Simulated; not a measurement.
## A constructed model of the (0001) surface of hcp Co, ferromagnetic, (√3x√3)R30° layer of Ga, one a cell, in the fcc hollow (no Co atom right below it in the second layer) (bottom of the slab: a bare face, its two planes held)

Computed with PBE (plane waves to 420 eV, PAW).

Model: 19-atom slab, 12.2 Å thick at the start, 10x10x1 mesh, Fermi-Dirac 0.1 eV, dipole correction, 6 atoms held, the rest relaxed; held to the start's symmetry, so lower structures may exist; spin-polarised, with the Co moments parallel; orders that need a larger cell were not tried, no spin-orbit, no U. In PBE it is, or lies within 0.01 eV a 1x1 cell of, the lowest of the 2 structures of its composition computed so far; larger cells were not tried.

```json
{
 "work_function_of_the_top_face": "4.24 eV",
 "magnetic_moment_of_the_cell": "29.18 μB",
 "cost": "roughly 23 core-minutes"
}
```
